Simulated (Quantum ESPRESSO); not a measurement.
Quantum ESPRESSO run on BaAl₂O₆ (C2, 18 atoms in the cell): self-consistent single point.

Method: LDA (PZ), GBRV 1.5 ultrasoft (LDA) pseudopotentials (plane waves; Quantum ESPRESSO).

```
BaAl2O6
1.0
    4.44073    -3.48165     0.00000
    4.44073     3.48165     0.00000
   -4.42946     0.00000     9.82030
Ba Al O
2 4 12
Direct
  0.76282   0.23718   0.50000
  0.01475   0.98525   0.00000
  0.24086   0.86470   0.33789
  0.13530   0.75914   0.66211
  0.65359   0.77607   0.16229
  0.22393   0.34641   0.83771
  0.40156   0.90906   0.23508
  0.09094   0.59844   0.76492
  0.91682   0.92204   0.26529
  0.07796   0.08318   0.73471
  0.33011   0.07213   0.50678
  0.92787   0.66989   0.49322
  0.58043   0.81211   0.99356
  0.18789   0.41957   0.00644
  0.38338   0.57906   0.39235
  0.42094   0.61662   0.60765
  0.73662   0.43514   0.10458
  0.56486   0.26338   0.89542
```

Reference input (self-consistent single point, DFT, LDA (PZ), plane waves, GBRV 1.5 ultrasoft (LDA) pseudopotentials): ecutwfc = 40 Ry; ecutrho = 200 Ry; occupations = smearing; smearing = marzari-vanderbilt; degauss = 0.0147 Ry; potentials = {Ba: ba_lda_v1.uspp.F.UPF, Al: al_lda_v1.uspp.F.UPF, O: o_lda_v1.2.uspp.F.UPF}; K_POINTS = automatic 6 6 3 1 1 1; conv_thr = 1e-10 Ry; mixing_beta = 0.3. This run's input differs from it in these lines:

```diff
@@ -13,3 +13,3 @@
  ecutwfc = 40
- ecutrho = 200
+ ecutrho = 80
  occupations = 'smearing'
```

Output, abridged:

```
     Self-consistent Calculation

     iteration #  1     ecut=    40.00 Ry     beta= 0.30

     negative rho (up, down):  1.973E-01 0.000E+00

     total energy              =    -553.94132699 Ry
     estimated scf accuracy    <       4.71296904 Ry

     iteration #  2     ecut=    40.00 Ry     beta= 0.30

     negative rho (up, down):  1.964E-01 0.000E+00

     total energy              =    -554.15437865 Ry
     estimated scf accuracy    <      12.53311805 Ry

     iteration #  3     ecut=    40.00 Ry     beta= 0.30

     negative rho (up, down):  1.959E-01 0.000E+00

     total energy              =    -554.42411622 Ry
     estimated scf accuracy    <      15.62475950 Ry

   [... 19 blocks of this kind left out ...]

     iteration # 23     ecut=    40.00 Ry     beta= 0.30

     negative rho (up, down):  1.873E-01 0.000E+00

     total energy              =    -555.02557396 Ry
     estimated scf accuracy    <          3.3E-10 Ry

     iteration # 24     ecut=    40.00 Ry     beta= 0.30

     negative rho (up, down):  1.873E-01 0.000E+00
     End of self-consistent calculation

     the Fermi energy is     1.8317 ev

!    total energy              =    -555.02557396 Ry
     estimated scf accuracy    <          3.6E-11 Ry
     smearing contrib. (-TS)   =      -0.00292088 Ry
     internal energy E=F+TS    =    -555.02265308 Ry

     convergence has been achieved in  24 iterations

     negative rho (up, down):  1.873E-01 0.000E+00

     Forces acting on atoms (cartesian axes, Ry/au):

     atom    1 type  1   force =     0.00000000    0.01144923    0.00000000
     atom    2 type  1   force =     0.00000000    0.01174600    0.00000000
     atom    3 type  2   force =     0.00581798   -0.00684611    0.03473875
     atom    4 type  2   force =    -0.00581798   -0.00684611   -0.03473875
     atom    5 type  2   force =     0.00451973   -0.00278834   -0.03233255
   [... lines left out ...]
     Total force =     0.141957     Total SCF correction =     0.000008
   [... lines left out ...]

     negative rho (up, down):  1.873E-01 0.000E+00
          total   stress  (Ry/bohr**3)                   (kbar)     P=      -70.43
  -0.00043438   0.00000000  -0.00000886          -63.90        0.00       -1.30
   0.00000000  -0.00034732  -0.00000000            0.00      -51.09       -0.00
  -0.00000886   0.00000000  -0.00065464           -1.30        0.00      -96.30

   JOB DONE.
```

The run converged in 24 iterations. Its ecutrho is below four times ecutwfc, which cuts off part of the density, so the shifts that follow are numerical errors of the low cutoff and not a better energy. Against the reference run the free energy falls by 9.3 meV/atom, the pressure goes from -7.43 to -7.04 GPa and the largest force goes from 1.520 to 1.537 eV/Å.

The starting cell comes from a database of computed structures (which also holds hypothetical and non-ambient phases and stackings), without a prior relaxation at this level. Its lattice was rescaled by a random factor within 2.5 % of one. Forces in this geometry exceed 1 eV/Å. The run gives no clean gap (levels at the Fermi energy touch, overlap or are partly filled at this smearing), which alone does not show that the compound is a metal. Ba²⁺, Al³⁺ and O²⁻ do not balance in this formula, which leaves holes in the oxygen states. Such holes can carry moments, but the run is without spin polarisation, so a lower magnetic state is not ruled out.

Cost on one core of a shared machine: roughly 8 min.
